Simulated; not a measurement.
Worked calculations on one periodic cell of amorphous B$_{32}$N$_{32}$H$_{10}$: B32N32H10, 74 atoms, volume 709.2 Å³, made by a melt-quench on the CHGNet potential and relaxed with DFT. N atoms were pushed apart under 1.9 Å during the dynamics, to hinder bonds among them. It is a model cell: composition and starting density were chosen by hand, and all elements were melted together. Cycles of charging were run to anneal it. Method: PBE, scalar-relativistic without spin-orbit coupling (plane waves to 420 eV, PAW). Sampling: a 2×2×2 Γ-centred mesh; Fermi-Dirac width 0.02 eV; no spin polarisation. Its volume was held where the quench left it, its shape was held as a cube, and it stands at a mean pressure of -3.2 GPa with stress components up to 6.4 GPa; the relaxation ran on the zone centre alone. Its density went from a set 1.88 to 1.88 g/cm³. The cell is small and was quenched far faster than a real film, so it is one sample of the glass.

**Question.** Count formal charges (B +3, N -3, H +1). What does the count lead one to expect at the Fermi level, and what does the calculation give?

**Answer.** 32 × (+3) + 32 × (-3) + 10 × (+1) = +10. 10 electrons are left on cation states, in cation-cation bonds, defect levels or the conduction band. On this mesh the highest filled and lowest empty level lie 1.44 eV apart; localised defect or tail levels set that (at the zone centre the more localised edge state sits most on one B atom with neighbours N 1.51 Å, N 1.65 Å, B 1.84 Å), and the nearest spread-out levels lie 2.8 eV apart.

Four energies for an added electron at PBE on the zone centre alone (charged cells in a uniform background, spin-polarised): neutral at the neutral geometry -17479.783 eV; charged at the neutral geometry -17473.176 eV; charged and relaxed -17473.378 eV; neutral at the charged geometry -17479.515 eV.

**Question.** Find the two relaxation energies and their sum, the reorganisation energy.

**Answer.** On charging: -17473.176 − (-17473.378) = 0.202 eV. On discharging: -17479.515 − (-17479.783) = 0.268 eV. The sum is 0.470 eV. The carrier's level spreads over 10 of the 74 atoms' worth, so it counts as partly localised, most on one B atom with neighbours H 1.19 Å, N 1.42 Å, N 1.54 Å (neutral geometry). The values are uncorrected: the image energy of a point charge in this cell, 2.84 × 14.40 / (2 × 8.9) = 2.3 eV before screening, is screened by electrons alone at the fixed geometry and by ions too after relaxing, and the carrier can be spread before it relaxes, so each term can be off by up to that value times 1/ε∞, some tenths of an eV. PBE's self-interaction favours spread-out carriers, so a hybrid can localise more.
